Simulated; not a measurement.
Band offsets of CdS less MgSe at a (110) junction, both in the zinc blende type (MgSe and CdS held in this type, which need not be the stable form) on the lattice of MgSe, plain interfaces, from a 7/7 superlattice relaxed at PBE. Every level ran on that geometry; hybrids on coarser meshes.

Methods: PBE (plane waves to 420 eV, PAW); r2SCAN (plane waves to 500 eV, PAW); HSE06 (plane waves to 420 eV, PAW). Geometries and values that name no level are of the first. Spin–orbit coupling is left out; PBE gaps are too small against experiment. Its k-point mesh 6×4×1, Fermi–Dirac width 0.01 eV. HSE06 ran on meshes of its own (5×4×5, 4×3×1); its edges and gaps are taken over the mesh and over extra points off it, mostly where PBE has its edges.

```
level   valence offset (eV)  conduction offset (eV)  alignment
------  -------------------  ----------------------  ---------
PBE                   +0.34                       –          –
r2SCAN                +0.37                   -1.46     type I
HSE06                     ?                       ?          –
```

**Question.** Complete the blanks.

**Answer.** 
- HSE06, valence offset (eV): +0.30
- HSE06, conduction offset (eV): -1.24

Against the last row, PBE's valence offset differs by +0.04 eV (PBE less that row).
